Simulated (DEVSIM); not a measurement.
Device: Ti/ZrO2/p-Ge capacitor, at 300 K.

```tsv
layer (left to right)	material	thickness (nm)	Na (cm⁻³)
1	ZrO2	2.60	-
2	Ge	18000	1.1e15
```

Metal gate on the left, work function 4.33 eV. Fixed charge at the semiconductor interface 1e11 cm⁻² (in units of +e); no interface traps.

This is a model device: material constants are rounded textbook-type values typed into the input, and sizes, dopings and lifetimes were drawn at random. Values at 300 K.

| parameter | ZrO2 | Ge |
|---|---|---|
| gap (eV) | 5.7 | 0.664 |
| affinity (eV) | 2.6 | 4 |
| permittivity | 25 | 16 |
| Nc (cm⁻³) | - | 1.04e19 |
| Nv (cm⁻³) | - | 6e18 |

DEVSIM, 1D Poisson equation in equilibrium, Boltzmann statistics, complete ionisation; no quantum confinement or tunnelling. Metal contacts follow the ideal Schottky-Mott rule: no Fermi-level pinning, no interface dipoles.

The interface trap density was swept, all else fixed.

```tsv
interface trap density (cm^-2 eV^-1)	minimum of the low-frequency capacitance (μF/cm²)
0	0.0353
1e10	0.0369
1e11	0.0512
3e11	0.0827
1e12	0.191
2e12	0.341
```

From the first row to the last the minimum of the low-frequency capacitance goes from 0.0353 to 0.341.
